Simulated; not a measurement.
System: Zn3N2 (Ia-3, No. 206; structure not from a measured cell). Method: r²SCAN (PAW).

Settings: plane-wave cutoff 560 eV, 8×8×8 k mesh, Fermi–Dirac smearing 0.05 eV, scalar-relativistic PAW data made under PBE.

Cell (relaxed with PBEsol):

```cif
data_N16Zn24
_chemical_formula_sum 'Zn24 N16'
_space_group_name_H-M_alt 'P 1'
_space_group_IT_number 1
_cell_length_a 8.38923
_cell_length_b 8.38923
_cell_length_c 8.38923
_cell_angle_alpha 109.471
_cell_angle_beta 109.471
_cell_angle_gamma 109.471
loop_
_space_group_symop_operation_xyz
  'x, y, z'
loop_
_atom_site_label
_atom_site_type_symbol
_atom_site_fract_x
_atom_site_fract_y
_atom_site_fract_z
_atom_site_occupancy
Zn1 Zn 0.27724 0.02607 0.04870 1
Zn2 Zn 0.72276 0.97393 0.95130 1
Zn3 Zn 0.47738 0.22854 0.45130 1
Zn4 Zn 0.52262 0.77146 0.54870 1
Zn5 Zn 0.22276 0.27146 0.74883 1
Zn6 Zn 0.77724 0.72854 0.25117 1
Zn7 Zn 0.02262 0.47393 0.75117 1
Zn8 Zn 0.97738 0.52607 0.24883 1
Zn9 Zn 0.04870 0.27724 0.02607 1
Zn10 Zn 0.95130 0.72276 0.97393 1
Zn11 Zn 0.45130 0.47738 0.22854 1
Zn12 Zn 0.54870 0.52262 0.77146 1
Zn13 Zn 0.74883 0.22276 0.27146 1
Zn14 Zn 0.25117 0.77724 0.72854 1
Zn15 Zn 0.75117 0.02262 0.47393 1
Zn16 Zn 0.24883 0.97738 0.52607 1
Zn17 Zn 0.02607 0.04870 0.27724 1
Zn18 Zn 0.97393 0.95130 0.72276 1
Zn19 Zn 0.22854 0.45130 0.47738 1
Zn20 Zn 0.77146 0.54870 0.52262 1
Zn21 Zn 0.27146 0.74883 0.22276 1
Zn22 Zn 0.72854 0.25117 0.77724 1
Zn23 Zn 0.47393 0.75117 0.02262 1
Zn24 Zn 0.52607 0.24883 0.97738 1
N1 N 0.73010 0.48010 0.25000 1
N2 N 0.26990 0.51990 0.75000 1
N3 N 0.76990 0.01990 0.75000 1
N4 N 0.23010 0.98010 0.25000 1
N5 N 0.25000 0.73010 0.48010 1
N6 N 0.75000 0.26990 0.51990 1
N7 N 0.75000 0.76990 0.01990 1
N8 N 0.25000 0.23010 0.98010 1
N9 N 0.48010 0.25000 0.73010 1
N10 N 0.51990 0.75000 0.26990 1
N11 N 0.01990 0.75000 0.76990 1
N12 N 0.98010 0.25000 0.23010 1
N13 N 0.50000 0.00000 0.00000 1
N14 N 0.50000 0.50000 0.50000 1
N15 N 0.00000 0.00000 0.50000 1
N16 N 0.00000 0.50000 0.00000 1
```

### Question
Give the computed band gap.

### Answer

- band gap: 0.15 eV (on the SCF k mesh)

Note: cell and atoms aren't relaxed at this level (largest force component 0.04 eV/Å, pressure 1.5 GPa); this cell isn't known to be the ambient phase, and symmetry holds it in the calculation.

Static lattice: no zero-point or thermal effects.
